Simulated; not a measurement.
rock salt AlN, (001) cell (AlN held in this type, which need not be the stable form), on its own PBE lattice.

```yaml
crystal:
  lattice:
    - [2.87831, 0.00000, 0.00000]
    - [0.00000, 2.87831, 0.00000]
    - [0.00000, 0.00000, 4.07052]
  atoms:
    - { symbol: Al, position: [0.00000, 0.00000, 0.00000] }
    - { symbol: N, position: [0.50000, 0.50000, 0.00000] }
    - { symbol: Al, position: [0.50000, 0.50000, 0.50000] }
    - { symbol: N, position: [0.00000, 0.00000, 0.50000] }
```

Methods: PBE (plane waves to 420 eV, PAW); HSE06 (plane waves to 420 eV, PAW). Geometries and values that name no level are of the first. No spin–orbit coupling; PBE gaps are too small against experiment. Its k-point mesh 11×11×8, Fermi–Dirac width 0.01 eV. HSE06 ran on meshes of its own (7×7×5); its edges and gaps are taken over the mesh and over extra points off it, mostly where PBE has its edges.

All levels ran on one geometry.

```
level     mesh    gap (eV)  valence edge over the mean potential (eV)  conduction edge (eV)
-----  -------  ----------  -----------------------------------------  --------------------
PBE    11×11×8        4.44                                       6.78                 11.22
HSE06    7×7×5  (withheld)                                 (withheld)            (withheld)
```

Question: Complete the blanks.

Answer: 
- HSE06, gap (eV): 5.80
- HSE06, valence edge over the mean potential (eV): 5.93
- HSE06, conduction edge (eV): 11.73
